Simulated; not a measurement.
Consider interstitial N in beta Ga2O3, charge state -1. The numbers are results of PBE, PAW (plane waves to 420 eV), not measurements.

Cell of 120 host sites held at the relaxed PBE lattice; the Γ point alone; Fermi-Dirac width 0.01 eV, spin-restricted; finite-size errors left in. Energies are static. The charge state is imposed; whether it is stable for some Fermi level was not computed. Sites that were not tried may lie lower.

Barriers: single points on a 2×2×2 k-point mesh shifted by half a step at the bands' geometries (they differ from the bands' own by up to 0.12 eV, and are uncertain by about as much).

The step: a concerted move, in which N travels most; the atom moves 2.11 Å along (0.00, 0.68, 0.00) of the unit cell; at the start the N atom holds a host O site and a host atom stands off its site; at the end the N atom holds a host O site and a host atom stands off its site; the moving atom starts with neighbours Ga at 1.84, Ga at 1.89; O at 1.40 Å and ends with Ga at 1.84, Ga at 1.89; O at 1.40 Å.

Give the migration barrier of this step at the level PBE, PAW.

24.7 kcal/mol, the same both ways. At the saddle the moving atom has neighbours Ga at 1.88, Ga at 2.15, Ga at 2.28; O at 1.94, O at 2.00 Å. The check of the saddle point's order was inconclusive.
